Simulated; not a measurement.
## Worked energetics: beta-cristobalite SiO2(100) with geminal silanols

beta-cristobalite SiO2(100) with geminal silanols, surface cell 10.3 x 10.3 Å, 1x1x1 k points. Level of theory: PBE-D3(BJ) (plane waves to 420 eV, PAW). The slab states were run without spin polarisation. Saddle heights at 0 K without zero-point terms (NEB or saddle search) between ends relaxed from single starting guesses; cell and mesh not converged. A partial Hessian shows a single imaginary mode at the top, within the atoms moved.

Consider this step: H2O attacks the fragment of TMG (twice exchanged) and alkane forms, starting from the surface left by an earlier step (the surface fragment of TMG exchanges a second ligand with a neighbouring O-H group), after CH4 has left.

Total energies of the cell in eV (only differences have meaning):

```
state               energy (eV)
------------------  -----------
start                -26189.804
top of the barrier   -26188.201
end                  -26189.332
```

Question: Work out the barrier, the reaction energy, the back barrier, the rate at 523 K and the temperature at which it reaches one per second, for an assumed prefactor of 1e13 per second.

Answer: Barrier = -26188.201 - (-26189.804) = 1.60 eV. Reaction energy = -26189.332 - (-26189.804) = +0.47 eV. Back barrier = -26188.201 - (-26189.332) = 1.13 eV.
With an assumed prefactor of 1e13 per second, the rate at 523 K (kT = 0.0451 eV) is 1e13 x exp(-1.60 / 0.0451) = about 10^-2.4 per second, and it reaches one per second at T = 1.60 / (8.617e-5 x ln 1e13) = about 620 K. This rate is for a molecule that stays adsorbed, which desorption can pre-empt. A hydrogen atom moves in this step, so zero-point energy and tunnelling, left out here, usually make it faster, above all at low temperature.

Here TMG is trimethylgallium. The cristobalite slab is an idealised model of a hydroxylated silica surface, not a relaxed bulk phase.
